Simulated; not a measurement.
A computed series for V2O3: pressure series

The parent structure is V$_{2}$O$_{3}$ in the corundum structure (space group R-3c, No. 167; a = 4.973 Å, c = 14.009 Å (hexagonal axes); ferromagnetic).

Cell and atoms are relaxed at each pressure.

All numbers come from DFT with r2SCAN, PAW potentials and a 500 eV plane-wave cutoff, without spin-orbit coupling.

Notes on the quantities. enthalpy: H = E + PV relative to the base's energy.

| variant | largest site moment | lattice parameter a | enthalpy |
|---|---|---|---|
| base | 1.54 μB | 4.973 Å | – |
| pressure 0.3 GPa | 1.54 μB | 4.971 Å | +0.02 eV/atom |
| pressure 0.7 GPa | 1.54 μB | 4.968 Å | +0.04 eV/atom |
| pressure 1.5 GPa | 1.54 μB | 4.962 Å | +0.09 eV/atom |
| pressure 3 GPa | 1.53 μB | [?] | +0.19 eV/atom |
| pressure 5 GPa | 1.53 μB | 4.937 Å | +0.31 eV/atom |

Problem. What belongs in the blanks?

Solution. 
- pressure 3 GPa, lattice parameter a: 4.951 Å

The magnetic state is the one reached from the starting moments; the real material's order can differ, and small cells can't hold many antiferromagnetic ones. Load acts through the strain it causes; cell and atoms are relaxed under it. Whether these cells are dynamically stable was not tested. No other phases were tried under pressure. No Hubbard U is applied, and correlation can decide whether such a compound is a metal.
